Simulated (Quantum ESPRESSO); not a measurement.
**Input and output of a self-consistent single point for a (111) slab of Y (cut from a parent of space group no. 194; 10 atoms in the cell) (Quantum ESPRESSO)**

Method: PBEsol, GBRV 1.5 ultrasoft (PBESOL) pseudopotentials (plane waves; Quantum ESPRESSO).

The input file:

```fortran
&control
   calculation = 'scf',
   prefix = 'run',
   outdir = './work',
   pseudo_dir = './',
   tprnfor = .true.,
   tefield = .true.,
   dipfield = .true.,
/
&system
   ibrav = 0,
   celldm(1) = 12.10133934,
   nat = 10,
   ntyp = 1,
   ecutwfc = 40,
   ecutrho = 320,
   occupations = 'smearing',
   smearing = 'fermi-dirac',
   degauss = 0.0073499,
   edir = 3,
   emaxpos = 0.970,
   eopreg = 0.05,
   eamp = 0.0,
/
&electrons
   conv_thr = 1.0d-9,
   mixing_beta = 0.3,
/
ATOMIC_SPECIES
Y     88.9058  y_pbesol_v1.4.uspp.F.UPF
CELL_PARAMETERS alat
   1.00000000     0.00000000     0.00000000
   0.49999992     0.97554122     0.00000000
   0.00000000     0.00000000     3.72105233
ATOMIC_POSITIONS crystal
Y     0.74963200    0.15549800    0.33573000
Y     0.18819000    0.61171600    0.37223200
Y     0.29341400    0.06793300    0.40873800
Y     0.73197200    0.52415100    0.44524000
Y     0.83719600    0.98036900    0.48174700
Y     0.27575400    0.43658700    0.51825300
Y     0.38097900    0.89280500    0.55475500
Y     0.81953600    0.34902200    0.59126200
Y     0.92476100    0.80524000    0.62776400
Y     0.36331900    0.26145800    0.66427000
K_POINTS automatic
3 3 1  0 0 0
```

Output (repeated stretches shortened):

```
     Presently no symmetry can be used with electric field
     G-vector sticks info
     --------------------
     sticks:   dense  smooth     PW     G-vecs:    dense   smooth      PW
     Sum        3641    1827    493               621913   219951   31747

     bravais-lattice index     =            0
     lattice parameter (alat)  =      12.1013  a.u.
     unit-cell volume          =    6432.9729 (a.u.)^3
     number of atoms/cell      =           10
     number of atomic types    =            1
     number of electrons       =       110.00
     number of Kohn-Sham states=           66
     kinetic-energy cutoff     =      40.0000  Ry
     charge density cutoff     =     320.0000  Ry
     scf convergence threshold =      1.0E-09
     mixing beta               =       0.3000
     number of iterations used =            8  plain     mixing
     Exchange-correlation= SLA  PW   PSX  PSC
                           (   1   4  10   8   0   0   0)

     crystal axes: (cart. coord. in units of alat)
               a(1) = (   1.000000   0.000000   0.000000 )
               a(2) = (   0.500000   0.975541   0.000000 )
               a(3) = (   0.000000   0.000000   3.721052 )

     reciprocal axes: (cart. coord. in units 2 pi/alat)
               b(1) = (  1.000000 -0.512536  0.000000 )
               b(2) = (  0.000000  1.025072  0.000000 )
               b(3) = (  0.000000  0.000000  0.268741 )

     ./y_pbesol_v1.4.uspp.F.UPF
     Pseudo is Ultrasoft + core correction, Zval = 11.0
     Using radial grid of  885 points,  6 beta functions with:
     Q(r) pseudized with  8 coefficients,  rinner =    1.200   1.200   1.200
                                                       1.200   1.200

     atomic species   valence    mass     pseudopotential
     Y                11.00    88.90580     Y ( 1.00)

     No symmetry found

   Cartesian axes

     site n.     atom                  positions (alat units)
   [... lines left out ...]
         9        Y      tau(   9) = (   1.3273809   0.7855448   2.3359427  )
        10        Y      tau(  10) = (   0.4940480   0.2550631   2.4717834  )

     number of k points=     5  Fermi-Dirac smearing, width (Ry)=  0.0073
                       cart. coord. in units 2pi/alat
        k(    1) = (   0.0000000   0.0000000   0.0000000), wk =   0.2222222
        k(    2) = (   0.0000000   0.3416907   0.0000000), wk =   0.4444444
        k(    3) = (   0.3333333  -0.1708453   0.0000000), wk =   0.4444444
        k(    4) = (   0.3333333   0.1708454   0.0000000), wk =   0.4444444
        k(    5) = (   0.3333333  -0.5125360   0.0000000), wk =   0.4444444

     Dense  grid:   621913 G-vectors     FFT dimensions: (  72,  75, 270)

     Smooth grid:   219951 G-vectors     FFT dimensions: (  50,  54, 192)

     Initial potential from superposition of free atoms

     starting charge     109.9588, renormalised to     110.0000

     negative rho (up, down):  1.149E-03 0.000E+00

     Adding external electric field

     Computed dipole along edir(3) :
        Dipole               -0.0000 Ry au,         -0.0000 Debye
        Dipole field         -0.0000 Ry au,

        Potential amp.        0.0000 Ry
        Total length         42.7782 bohr
     Self-consistent Calculation

     iteration #  1     ecut=    40.00 Ry     beta= 0.30
     Davidson diagonalization with overlap
     ethr =  1.00E-02,  avg # of iterations =  2.0

     negative rho (up, down):  1.040E-03 0.000E+00

     Adding external electric field

     Computed dipole along edir(3) :
        Dipole               -0.0005 Ry au,         -0.0013 Debye
        Dipole field         -0.0000 Ry au,

        Potential amp.        0.0001 Ry
        Total length         42.7782 bohr

     total energy              =    -924.31164822 Ry
     estimated scf accuracy    <       4.55325854 Ry

     iteration #  2     ecut=    40.00 Ry     beta= 0.30
     Davidson diagonalization with overlap
     ethr =  4.14E-03,  avg # of iterations =  8.4

     negative rho (up, down):  6.988E-04 0.000E+00

     Adding external electric field

     Computed dipole along edir(3) :
        Dipole                0.0082 Ry au,          0.0209 Debye
        Dipole field          0.0000 Ry au,

        Potential amp.       -0.0014 Ry
   [... lines left out ...]

     iteration # 27     ecut=    40.00 Ry     beta= 0.30
     Davidson diagonalization with overlap
     ethr =  3.83E-12,  avg # of iterations =  2.0

     negative rho (up, down):  6.671E-04 0.000E+00

     Adding external electric field

     Computed dipole along edir(3) :
        Dipole                0.0000 Ry au,          0.0000 Debye
        Dipole field          0.0000 Ry au,

        Potential amp.       -0.0000 Ry
        Total length         42.7782 bohr

     total energy              =    -926.08837201 Ry
     estimated scf accuracy    <          1.2E-09 Ry

     iteration # 28     ecut=    40.00 Ry     beta= 0.30
     Davidson diagonalization with overlap
     ethr =  1.07E-12,  avg # of iterations =  3.6

     negative rho (up, down):  6.671E-04 0.000E+00

     Adding external electric field

     Computed dipole along edir(3) :
        Dipole                0.0000 Ry au,          0.0001 Debye
        Dipole field          0.0000 Ry au,

        Potential amp.       -0.0000 Ry
        Total length         42.7782 bohr
     End of self-consistent calculation

          k = 0.0000 0.0000 0.0000 ( 27509 PWs)   bands (ev):

   -42.3318 -42.3318 -41.8711 -41.8709 -41.4782 -41.4766 -41.3434 -41.3340
   -41.2140 -41.2001 -22.3644 -22.3643 -22.3270 -22.3268 -22.2456 -22.2450
   -21.9428 -21.9391 -21.8634 -21.8613 -21.7738 -21.7666 -21.5620 -21.5328
   -21.5164 -21.5044 -21.4572 -21.4508 -21.3807 -21.3684 -21.3443 -21.3077
   -21.2918 -21.2391 -21.2204 -21.1740 -21.1715 -21.1513 -21.1210 -21.0945
    -2.7228  -1.7062  -0.4457  -0.0583   0.2248   0.2443   0.6876   0.7204
     0.8791   1.0247   1.0479   1.0748   1.3451   1.4185   1.4656   1.5233
     1.5298   1.6552   1.7020   1.8683   1.8853   2.1117   2.1968   2.2840
     2.3527   2.4655

          k = 0.0000 0.3417 0.0000 ( 27454 PWs)   bands (ev):

   -42.3317 -42.3317 -41.8710 -41.8709 -41.4776 -41.4767 -41.3432 -41.3343
   -41.2109 -41.2039 -22.3655 -22.3652 -22.3256 -22.3254 -22.2322 -22.2320
   -21.9445 -21.9396 -21.8533 -21.8512 -21.7767 -21.7726 -21.5524 -21.5397
   -21.4967 -21.4615 -21.4584 -21.4554 -21.3775 -21.3527 -21.3387 -21.3335
   -21.3121 -21.2561 -21.2280 -21.1848 -21.1616 -21.1567 -21.1425 -21.1283
    -2.1747  -1.2214  -0.8603  -0.1296  -0.0284   0.1445   0.6336   0.7450
     0.8228   0.8914   0.9740   1.0904   1.1597   1.2560   1.3183   1.3731
     1.5507   1.6664   1.7090   1.7862   1.9459   2.0807   2.1240   2.3002
     2.4005   2.4643

   [... 3 blocks of this kind left out ...]

     the Fermi energy is     1.4212 ev

!    total energy              =    -926.08837202 Ry
     estimated scf accuracy    <          1.3E-10 Ry
     smearing contrib. (-TS)   =      -0.05652927 Ry
     internal energy E=F+TS    =    -926.03184275 Ry

     The total energy is F=E-TS. E is the sum of the following terms:
     one-electron contribution =   -3444.82354466 Ry
     hartree contribution      =    1714.91418845 Ry
     xc contribution           =    -270.48450612 Ry
     ewald contribution        =    1074.36201958 Ry
     electric field correction =       0.00000000 Ry

     convergence has been achieved in  28 iterations

     negative rho (up, down):  6.671E-04 0.000E+00

     Forces acting on atoms (cartesian axes, Ry/au):

     atom    1 type  1   force =     0.00530827    0.00345124    0.02848920
     atom    2 type  1   force =    -0.00794660   -0.00114461    0.01780035
     atom    3 type  1   force =    -0.00157286    0.00339980    0.00612735
     atom    4 type  1   force =     0.00092470   -0.00346235    0.00027519
     atom    5 type  1   force =     0.00594051    0.00145738   -0.00518348
     atom    6 type  1   force =    -0.00594024   -0.00145565    0.00517717
     atom    7 type  1   force =    -0.00092542    0.00345991   -0.00026542
     atom    8 type  1   force =     0.00157370   -0.00339829   -0.00613461
     atom    9 type  1   force =     0.00794763    0.00114426   -0.01779396
     atom   10 type  1   force =    -0.00530969   -0.00345168   -0.02849180

     Total force =     0.052188     Total SCF correction =     0.000020

   JOB DONE.
```

The run converged in 28 iterations.

The starting cell comes from a database of computed structures (which also holds hypothetical and non-ambient phases and stackings), without a prior relaxation at this level. The slab is cut from that crystal, and its faces are unrelaxed. Its lattice was rescaled in the plane by a random factor within 2.5 % of one.

Cost on one core of a shared machine: roughly 5 min.
